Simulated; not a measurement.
# MgTe under a change: Mg on a Te site (antisite)

Start from a 16-atom supercell of MgTe in the zinc blende structure (space group F-43m, No. 216; a = 6.5088 Å) at its relaxed geometry.

It is then changed as follows: a neutral Mg on a Te site (antisite), atoms relaxed at fixed cell, starting from a slightly rattled geometry.

Computed with PBE, no spin-orbit coupling, earlier PAW set. k-mesh 3×3×3 (Γ-centred); smearing 0.01 eV (Fermi–Dirac).

The pressure goes from zero to 0.8 GPa and the largest displacement of a host atom from its site in the perfect cell is 0.13 Å.

Final structure:

```
CELL_PARAMETERS angstrom
      0.00000     6.50881     6.50881
      6.50881     0.00000     6.50881
      6.50881     6.50881     0.00000
ATOMIC_POSITIONS crystal
  Mg 0.99398 0.99521 0.99360
  Mg 0.99565 0.99559 0.51506
  Mg 0.99571 0.51582 0.99420
  Mg 0.99835 0.50191 0.49941
  Mg 0.51664 0.99542 0.99293
  Mg 0.50116 0.99842 0.49992
  Mg 0.50159 0.50154 0.99643
  Mg 0.50090 0.50172 0.49927
  Mg 0.12546 0.12446 0.12377
  Te 0.12724 0.12802 0.62238
  Te 0.12760 0.62397 0.12560
  Te 0.12704 0.62405 0.62248
  Te 0.62278 0.12765 0.12599
  Te 0.62413 0.12775 0.62149
  Te 0.62412 0.62391 0.12527
  Te 0.62554 0.62568 0.62365
```

The magnetic state is the one reached from the starting moments; the real material's order can differ, and small cells can't hold many antiferromagnetic ones. The cell is small, so the values are those of an ordered compound at a high defect concentration; dilute-limit values will differ. A case with no gap was solved on a k-mesh chosen for an insulator, which is coarse for it. Seeded moments were not kept for Mg on a Te site (antisite). The defect cell is spin-polarised and ends with 0.1 μB.
